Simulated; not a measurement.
Structure of liquid or glassy (it is in mid-quench) hafnium silicate (Hf10Si10O40) (periodic cell): The frame is taken from the quench, at a set temperature of 1485 K (mean kinetic temperature of the ramp that ends there 1524 K), run with the CHGNet potential and a short-range wall. O atoms were pushed apart under 1.9 Å during the dynamics, to hinder bonds among them. The volume is set by the preparation, not predicted. It is a model cell: composition and starting density were chosen by hand, and all elements were melted together. The stretch lasted under a few ps.

```yaml
crystal:
  lattice:
    - [9.40660, 0.00000, 0.00000]
    - [0.00000, 9.40660, 0.00000]
    - [0.00000, 0.00000, 9.40660]
  atoms:
    - { symbol: Hf, position: [0.90625, 0.71576, 0.01941] }
    - { symbol: Hf, position: [0.91612, 0.21401, 0.48511] }
    - { symbol: Hf, position: [0.41354, 0.81638, 0.93737] }
    - { symbol: Hf, position: [0.00459, 0.59418, 0.63136] }
    - { symbol: Hf, position: [0.26484, 0.69500, 0.27488] }
    - { symbol: Hf, position: [0.14252, 0.93296, 0.58504] }
    - { symbol: Hf, position: [0.81858, 0.32785, 0.77856] }
    - { symbol: Hf, position: [0.23838, 0.32725, 0.55351] }
    - { symbol: Hf, position: [0.44255, 0.28301, 0.00132] }
    - { symbol: Hf, position: [0.56977, 0.20888, 0.35653] }
    - { symbol: Si, position: [0.51800, 0.53386, 0.48490] }
    - { symbol: Si, position: [0.69976, 0.95859, 0.80942] }
    - { symbol: Si, position: [0.19926, 0.56265, 0.97181] }
    - { symbol: Si, position: [0.25455, 0.18806, 0.31253] }
    - { symbol: Si, position: [0.23876, 0.09798, 0.83551] }
    - { symbol: Si, position: [0.74666, 0.91366, 0.48063] }
    - { symbol: Si, position: [0.80570, 0.24282, 0.14043] }
    - { symbol: Si, position: [0.05625, 0.03437, 0.08764] }
    - { symbol: Si, position: [0.78889, 0.61521, 0.36194] }
    - { symbol: Si, position: [0.61048, 0.55389, 0.79823] }
    - { symbol: O, position: [0.23747, 0.70167, 0.88600] }
    - { symbol: O, position: [0.18898, 0.08794, 0.18654] }
    - { symbol: O, position: [0.40396, 0.61325, 0.38954] }
    - { symbol: O, position: [0.75887, 0.84198, 0.93444] }
    - { symbol: O, position: [0.02007, 0.36960, 0.67268] }
    - { symbol: O, position: [0.30291, 0.23988, 0.74107] }
    - { symbol: O, position: [0.55695, 0.59680, 0.63725] }
    - { symbol: O, position: [0.65026, 0.03134, 0.38526] }
    - { symbol: O, position: [0.71988, 0.91000, 0.65059] }
    - { symbol: O, position: [0.62480, 0.19918, 0.14604] }
    - { symbol: O, position: [0.19805, 0.54505, 0.54699] }
    - { symbol: O, position: [0.12934, 0.30248, 0.35637] }
    - { symbol: O, position: [0.59776, 0.38930, 0.84163] }
    - { symbol: O, position: [0.38240, 0.28409, 0.21780] }
    - { symbol: O, position: [0.71264, 0.76581, 0.40267] }
    - { symbol: O, position: [0.94309, 0.56911, 0.44585] }
    - { symbol: O, position: [0.20393, 0.83402, 0.40935] }
    - { symbol: O, position: [0.36262, 0.12807, 0.43956] }
    - { symbol: O, position: [0.30196, 0.42681, 0.00289] }
    - { symbol: O, position: [0.09281, 0.12795, 0.57780] }
    - { symbol: O, position: [0.14301, 0.57987, 0.13771] }
    - { symbol: O, position: [0.86110, 0.33990, 0.00188] }
    - { symbol: O, position: [0.10061, 0.09651, 0.92415] }
    - { symbol: O, position: [0.90756, 0.98615, 0.44996] }
    - { symbol: O, position: [0.03927, 0.85775, 0.08568] }
    - { symbol: O, position: [0.01694, 0.80778, 0.68342] }
    - { symbol: O, position: [0.37930, 0.09114, 0.96431] }
    - { symbol: O, position: [0.27110, 0.94450, 0.75063] }
    - { symbol: O, position: [0.00803, 0.56410, 0.90883] }
    - { symbol: O, position: [0.35714, 0.81821, 0.13420] }
    - { symbol: O, position: [0.46259, 0.37010, 0.50288] }
    - { symbol: O, position: [0.82042, 0.66350, 0.19057] }
    - { symbol: O, position: [0.65475, 0.51598, 0.37161] }
    - { symbol: O, position: [0.78922, 0.13228, 0.82884] }
    - { symbol: O, position: [0.93047, 0.10661, 0.16365] }
    - { symbol: O, position: [0.79662, 0.58194, 0.78457] }
    - { symbol: O, position: [0.80439, 0.27822, 0.31033] }
    - { symbol: O, position: [0.53466, 0.96873, 0.83397] }
    - { symbol: O, position: [0.75334, 0.28274, 0.57947] }
    - { symbol: O, position: [0.53205, 0.64533, 0.91958] }
```

Level of theory: PBE, scalar-relativistic without spin-orbit coupling (plane waves to 420 eV, PAW). Sampling: the zone centre alone; Fermi-Dirac width 0.1 eV; no spin polarisation.

Problem. What static pressure (without the ions' kinetic part) does the frame have on this sampling and cutoff?

Solution. 13.8 kbar

Problem. Predict the force on each atom.

Solution. 
| atom | Fx | Fy | Fz |
|---|---|---|---|
| Hf1 | 0.06 | -0.29 | -2.36 |
| Hf2 | 1.97 | -1.40 | -2.02 |
| Hf3 | -0.47 | 1.44 | -0.84 |
| Hf4 | 2.60 | 0.94 | 4.68 |
| Hf5 | -1.69 | 1.30 | -1.13 |
| Hf6 | -0.32 | -3.07 | -2.09 |
| Hf7 | 0.79 | 1.03 | 3.25 |
| Hf8 | -0.26 | 1.99 | 2.67 |
| Hf9 | 1.90 | -1.22 | 0.45 |
| Hf10 | -1.43 | 2.57 | 0.39 |
| Si11 | -0.11 | -0.72 | -1.16 |
| Si12 | 2.14 | 1.46 | 3.27 |
| Si13 | -5.13 | -0.76 | 1.62 |
| Si14 | 0.86 | -0.62 | -4.91 |
| Si15 | 5.75 | 0.49 | -1.11 |
| Si16 | 1.13 | 1.90 | -0.92 |
| Si17 | 1.60 | -1.09 | -2.31 |
| Si18 | 2.45 | -2.07 | -0.90 |
| Si19 | 2.62 | 2.22 | -3.02 |
| Si20 | 2.64 | 2.11 | -0.45 |
| O21 | 1.98 | 0.38 | -0.79 |
| O22 | 0.70 | -0.43 | 1.10 |
| O23 | 1.91 | -0.25 | 0.43 |
| O24 | 0.21 | 1.66 | -1.35 |
| O25 | -1.57 | -0.69 | -0.79 |
| O26 | -1.09 | -0.89 | 1.48 |
| O27 | -0.29 | 0.37 | 0.60 |
| O28 | 0.18 | -1.85 | 1.64 |
| O29 | 0.43 | -0.68 | -2.57 |
| O30 | 1.14 | 1.01 | -1.89 |
| O31 | -0.33 | -1.53 | 1.36 |
| O32 | 0.30 | -0.66 | 1.70 |
| O33 | -0.46 | -1.74 | 0.55 |
| O34 | 0.33 | -1.25 | 1.16 |
| O35 | 0.45 | 0.36 | 1.64 |
| O36 | -4.30 | 0.41 | -3.68 |
| O37 | -0.79 | 0.84 | 0.84 |
| O38 | -1.51 | 0.68 | -0.74 |
| O39 | -0.53 | 0.85 | -2.17 |
| O40 | 0.57 | 2.67 | 0.29 |
| O41 | 0.44 | 0.97 | 0.77 |
| O42 | -1.52 | -1.19 | 2.42 |
| O43 | -2.82 | -0.15 | 1.67 |
| O44 | -0.98 | 0.56 | 0.97 |
| O45 | 0.91 | 2.66 | 0.06 |
| O46 | -0.68 | -1.74 | -0.53 |
| O47 | -2.79 | 1.31 | -0.42 |
| O48 | 0.25 | 1.24 | 1.19 |
| O49 | 4.02 | -0.78 | -0.64 |
| O50 | 0.88 | -0.28 | 0.12 |
| O51 | -0.35 | -0.61 | -0.04 |
| O52 | -0.65 | -2.26 | 3.10 |
| O53 | -1.17 | -2.07 | 0.97 |
| O54 | -1.49 | -3.58 | -0.56 |
| O55 | -4.40 | 2.39 | -0.19 |
| O56 | -3.00 | -1.77 | -1.01 |
| O57 | -0.15 | 1.01 | 0.27 |
| O58 | 0.15 | -1.06 | -0.09 |
| O59 | -1.25 | -0.12 | 0.22 |
| O60 | 0.17 | -0.02 | -0.20 |
(forces in eV/Å)
